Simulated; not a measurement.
Starting structure for a constructed model of the (111) surface of fcc Ag, a layer of Ni in place of the second plane (bottom of the slab: a bare face, its two planes held).

```xyz
6
Lattice="2.9334 0.0000 0.0000 -1.4667 2.5404 0.0000 0.0000 0.0000 28.0000" Properties=species:S:1:pos:R:3 pbc="T T T"
Ag     0.0000     1.6936     8.1383
Ag     1.4667     0.8468    10.5334
Ag     0.0000     0.0000    12.9285
Ag     0.0000     1.6936    15.3235
Ni     1.4667     0.8468    17.5926
Ag     0.0000     0.0000    19.8617
```

All values below come from PBE (plane waves to 420 eV, PAW).

Model: 6-atom slab, 11.7 Å thick at the start with caps and adatoms (thin: gaps and levels are the slab's own), 15x15x1 mesh, Fermi-Dirac 0.1 eV, dipole correction, 2 atoms held, the rest relaxed; symmetry of the start imposed; spin-polarised, no spin-orbit, no U. Held atoms (counted from 1): 1, 2.

Question: Which atoms move most when this structure relaxes, how far, and what energy is gained?

Answer: the energy falls by 0.12 eV. In PBE it lies 0.03 eV a 1x1 cell over the lowest computed structure of the same composition (a layer of Ni in place of the third plane). Moves over a fifth of the largest (Å, atoms counted from 1):

```
atom    Δx    Δy     Δz
----  ----  ----  -----
Ag6   0.00  0.00  -0.39
Ni5   0.00  0.00  -0.19
```

Path of the relaxation:

| step | E − E_final (eV) | largest force component (eV/Å) |
|---|---|---|
| 1 | 0.123 | 0.576 |
| 2 | 0.015 | 0.148 |
| 3 | 0.000 | 0.039 |
| 4 | 0.000 | 0.011 |
